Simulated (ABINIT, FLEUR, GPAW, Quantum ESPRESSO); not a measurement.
# Bulk modulus against equilibrium volume of zinc-blende GaP (space group 216) over programs and functionals

Each row is a third-order Birch-Murnaghan fit to seven to nine volumes of zinc-blende GaP (space group 216) in one program and functional, each with its own basis, cutoff and mesh; V0 is in Å^3/atom and B0 in GPa. Along one equation of state d ln B/d ln V = -B', so if levels differed mainly by where they put the minimum, ln B0 would fall on a line in ln V0 with a slope near -B0'.

```
program, functional, potentials       ln V0  ln B0  V0 (Å^3/atom)  B0 (GPa)
------------------------------------  -----  -----  -------------  --------
ABINIT, LDA, PseudoDojo               2.973  4.499          19.55      89.9
Quantum ESPRESSO, LDA, GBRV           2.976  4.497          19.61      89.7
FLEUR, LDA, all-electron              2.978  4.501          19.64      90.1
GPAW, LDA, PAW                        3.000  4.524          20.08      92.2
Quantum ESPRESSO, PBEsol, GBRV        3.002  4.439          20.12      84.7
ABINIT, PBEsol, PseudoDojo            3.002  4.437          20.12      84.5
GPAW, PBEsol, PAW                     3.025  4.467          20.59      87.1
Quantum ESPRESSO, PBE, PSlibrary PAW  3.038  4.340          20.87      76.7
Quantum ESPRESSO, PBE, GBRV           3.039  4.337          20.87      76.5
ABINIT, PBE, PseudoDojo               3.040  4.338          20.89      76.5
FLEUR, PBE, all-electron              3.041  4.338          20.93      76.5
GPAW, PBE, PAW                        3.059      ?          21.31         ?
```

Problem. Using a straight line, estimate the missing ln B0 at ln V0 = 3.059 from the other rows, showing the fit.

Solution. With u = ln V0 - 3.010, the rows have u = -0.037000, -0.034000, -0.032000, -0.010000, -0.008000, -0.008000, 0.015000, 0.028000, 0.029000, 0.030000, 0.031000. Means: u 0.00036364, ln B0 4.4288. About the means, the sum of products is -0.018440 and the sum of squares of u is 0.0074865; the slope is their ratio. Least squares gives ln B0 = 4.4297 - 2.463·u. Residuals (row less fit): -0.0218, -0.0164, -0.0075, 0.0697, -0.0104, -0.0124, 0.0742, -0.0207, -0.0213, -0.0178, -0.0153; standard error 0.0378 (degrees of freedom: 9). The slope is -2.5; the rows' own B0' run from 4.4 to 4.6, so the line is flatter than -B0': at one and the same volume the levels with the larger V0 are the stiffer ones. At the withheld row, u = 0.049000, so ln B0 = 4.4297 - 2.463 × 0.049000 = 4.3090. The calculation gives 4.368, 0.0590 above the prediction (31.6 % of the range of ln B0 in the table). The row lies outside the fitted rows, so this is an extrapolation. From the scatter of the fitted rows alone, a prediction at this place has a standard error of 0.0448, so the miss is 1.3 times that.

The runs keep the symmetry of the cell, so they don't test it for distortions. FLEUR's values depend on its sphere radii, cutoffs and local orbitals, which need not be converged. Spin polarisation is off; occupations are Fermi-Dirac, smeared by 0.05 eV in metals and 0.01 eV otherwise. Cutoffs and mesh are single choices, not tested for convergence of this quantity. No row is a reference.
